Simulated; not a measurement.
The reference is InAgTe₂ in the chalcopyrite structure (space group I-42d, No. 122; a = 6.3535 Å, c = 12.6374 Å). Axes: x, y, z lie along a, b, c of the conventional cell.

Calculations: LDA (PAW; 420 eV plane waves; no spin-orbit coupling).

Base values:

| Quantity | Value |
|---|---|
| Pressure | 0.0 GPa |

Perturbation: uniaxial strain ε_zz = −2.25 %, all other strain components held at zero, atoms relaxed at fixed cell.

Task: How does this affect the valence-band top at Γ?

Result: The valence-band top at Γ (three highest levels, from the VBM) comes out as 0.00, -0.13, -0.13 eV.

Task: What does the calculation give for the pressure after the change?

Result: The pressure (mean of the normal stresses, compression positive) goes from zero to 1.2 GPa.

With Te present, leaving out spin-orbit coupling can change the band edges. The levels and masses belong to the bands next to the band gap. Whether these cells are dynamically stable was not tested. The final runs are not spin-polarised. Gaps under 0.05 eV, about the width of the smearing, are given as zero.
